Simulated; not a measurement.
```
Ge
1.0
    4.06150     0.00000     0.00000
   -2.03075     3.51736     0.00000
    0.00000     0.00000    26.72677
Ge
16
Direct
  0.00000   0.00000   0.99987
  0.00000   0.00000   0.09388
  0.66667   0.33333   0.12518
  0.66667   0.33333   0.21822
  0.33333   0.66667   0.24951
  0.33333   0.66667   0.34340
  0.66667   0.33333   0.37482
  0.66667   0.33333   0.46857
  0.33333   0.66667   0.49999
  0.33333   0.66667   0.59376
  0.66667   0.33333   0.62518
  0.66667   0.33333   0.71893
  0.33333   0.66667   0.75035
  0.33333   0.66667   0.84424
  0.66667   0.33333   0.87553
  0.66667   0.33333   0.96857
```

Calculation: PBE (plane waves to 420 eV, PAW). No spin–orbit coupling; PBE gaps are too small against experiment. Its k-point mesh 12×12×2, Fermi–Dirac width 0.01 eV.

Problem. Which polytype is this, and how does it compare with the cubic form?

Solution. Ge 8H (hchhhhhc), stacking ACBCBCBC, hexagonality 75 %, space group P-6m2 (a stacking that need not occur in nature); +13.0 meV/atom against 3C, layer spacing over a = 0.8226 (ideal 0.8165).
